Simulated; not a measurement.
rock salt PbSe, (001) cell, strained to CaSe (held in plane at the lattice of CaSe): strain -4.18 and -4.18 % in plane, +0.94 % along the normal after relaxing.

```
CELL_PARAMETERS angstrom
      4.21250     0.00000     0.00000
      0.00000     4.21250     0.00000
      0.00000     0.00000     6.27600
ATOMIC_POSITIONS crystal
  Pb 0.00000 0.00000 0.00000
  Se 0.50000 0.50000 0.00000
  Pb 0.50000 0.50000 0.50000
  Se 0.00000 0.00000 0.50000
```

Methods: PBE (plane waves to 420 eV, PAW); r2SCAN (plane waves to 500 eV, PAW); PBE with spin-orbit coupling (plane waves to 420 eV, PAW); HSE06 (plane waves to 420 eV, PAW). Geometries and values that name no level are of the first. Values not marked SOC have no spin–orbit coupling. Its k-point mesh 7×7×5, Fermi–Dirac width 0.01 eV. HSE06 ran on meshes of its own (5×5×3); its edges and gaps are taken over the mesh and over extra points off it, mostly where PBE has its edges.

All levels ran on one geometry.

```csv
level,mesh,gap (eV),valence edge over the mean potential (eV),conduction edge (eV)
PBE,7×7×5,0.11,3.69,3.80
r2SCAN,7×7×5,0.38,3.56,3.94
HSE06,5×5×3,…,…,…
PBE+SOC,7×7×5,0.28,3.39,3.68
```

Complete the blanks.


- HSE06, gap (eV): 0.47
- HSE06, valence edge over the mean potential (eV): 3.45
- HSE06, conduction edge (eV): 3.92
